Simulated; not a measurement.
# F on the 1x1 (0001) surface of TiB2 (cut with top plane 2 B), one in a 2x2 cell, started at the site 'hollow B'

Computed with r2SCAN, at the PBE geometry (plane waves to 500 eV, PAW).

Set-up: 45 atoms, 9.5 Å thick at the start under the adsorbate (thin: gaps and levels are the slab's own); mesh 5x5x1; 0.1 eV smearing; dipole correction on; single point; on the structure that PBE left under its start's symmetry; no spin, no spin-orbit, no U, no dispersion correction. At the end it is bonded to B. In PBE it is, or lies within 0.03 eV of, the lowest of the starts that converged; the order may differ at this level.

```
Quantity                                                                                                                        Value
--------------------------------------------------------------------------------------  ---------------------------------------------
adsorption energy against ½ F2(g) at the same level                                                                          -3.43 eV
work function of the top face                                                                                                 6.54 eV
change of the work function                                                                                                   0.36 eV
change of the step from the bottom to the top vacuum level, against the clean slab                                            0.36 eV
height of the binding atom over the mean of the host atoms within 0.3 Å of the top one                                        1.628 Å
nearest host atoms of the binding atom                                                          B at 1.40 Å, B at 2.51 Å, B at 2.51 Å
note                                                                                    the adsorbate left its starting site by 0.9 Å
cost                                                                                                      very roughly 5 core-minutes
```

A negative adsorption energy means that the adsorbate is more stable on the surface than in its reference.
